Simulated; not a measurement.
**(Si)7/(GaSb)7 zinc blende (110) superlattice on Ge (the substrate's cell is 0.3 % off cubic on its mesh, so the two in-plane strains differ)**

A (110) superlattice of 7 layers of Si and 7 of GaSb (both in the zinc blende type), in-plane lattice that of Ge; the cell holds Si14Ga7Sb7; the substrate's cell, relaxed on its own mesh, departs from cubic by 0.3 %.

Method: PBE (plane waves to 420 eV, PAW). No spin–orbit coupling; with elements this heavy it can move edges by tenths of an eV. Its k-point mesh 8×6×1, Fermi–Dirac width 0.01 eV.

* **period**: 29.43 Å
* **in-plane lattice vector**: 4.078 Å
* **strain of bulk Si held on this lattice, in plane and along the normal**: +5.42 and +5.13 %, then -1.89 %
* **strain of bulk GaSb held on this lattice, in plane and along the normal**: -7.21 and -7.47 %, then +6.37 %
* **PBE gap of the superlattice over the mesh and listed points off it**: closed, bands overlapping by 0.1 eV

```
CELL_PARAMETERS angstrom
      4.07765     0.00000     0.00000
      0.00000     5.75065     0.00000
      0.00000     0.00000    29.42991
ATOMIC_POSITIONS crystal
  Si 0.00000 0.00774 0.00151
  Si 0.50000 0.23685 0.99958
  Si 0.50000 0.49866 0.06271
  Si 0.00000 0.73677 0.06296
  Si 0.00000 0.99829 0.12682
  Si 0.50000 0.24033 0.12683
  Si 0.50000 0.49793 0.19115
  Si 0.00000 0.74046 0.19115
  Si 0.00000 0.99829 0.25548
  Si 0.50000 0.24033 0.25547
  Si 0.50000 0.49866 0.31959
  Si 0.00000 0.73677 0.31934
  Si 0.00000 0.00774 0.38079
  Si 0.50000 0.23685 0.38272
  Ga 0.50000 0.47497 0.45061
  Sb 0.00000 0.76079 0.45516
  Ga 0.00000 0.99685 0.53311
  Sb 0.50000 0.27556 0.53268
  Ga 0.50000 0.49586 0.61198
  Sb 0.00000 0.77327 0.61211
  Ga 0.00000 0.99633 0.69115
  Sb 0.50000 0.27347 0.69115
  Ga 0.50000 0.49586 0.77032
  Sb 0.00000 0.77327 0.77019
  Ga 0.00000 0.99685 0.84919
  Sb 0.50000 0.27556 0.84962
  Ga 0.50000 0.47497 0.93169
  Sb 0.00000 0.76079 0.92714
```
